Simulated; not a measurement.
## Evanescent states of Se (P3_121, 3 atoms a cell, 24.5 Å³ an atom) along the normal of (001)

These are r2SCAN (plane waves, PAW) values and carry that method's errors.

The cell was relaxed with PBE-D3(BJ), which packs the chains of trigonal Se too closely. The gap is the functional's own in that cell and lies far below the measured one, so real barriers should decay faster. No spin-orbit coupling. Mid-gap values are those at the computed energy nearest the middle.

Energies count from the valence-band top; κ is the least over a 12×12 mesh across the current.

```tsv
E (eV)	κ (1/Å)	where
0.03	0.023	off Γ
0.07	0.049	off Γ
0.12	0.061	off Γ
0.17	0.071	off Γ
0.23	0.078	off Γ
0.28	0.084	off Γ
0.33	0.089	off Γ
0.38	0.087	off Γ
0.42	0.081	off Γ
0.47	0.075	off Γ
0.53	0.068	off Γ
0.57	0.059	off Γ
0.62	0.049	off Γ
0.68	0.034	off Γ
```

Q: How thick must the barrier be to attenuate the transmission by 10^6 when the electrodes' Fermi level lies at 0.68 eV, and what attenuation does that film give at 0.12 eV?

A: d = 6 ln 10 / (2 × 0.034) = 203.2 Å. At 0.12 eV it gives 6 × 0.061/0.034 = 10.8 decades.
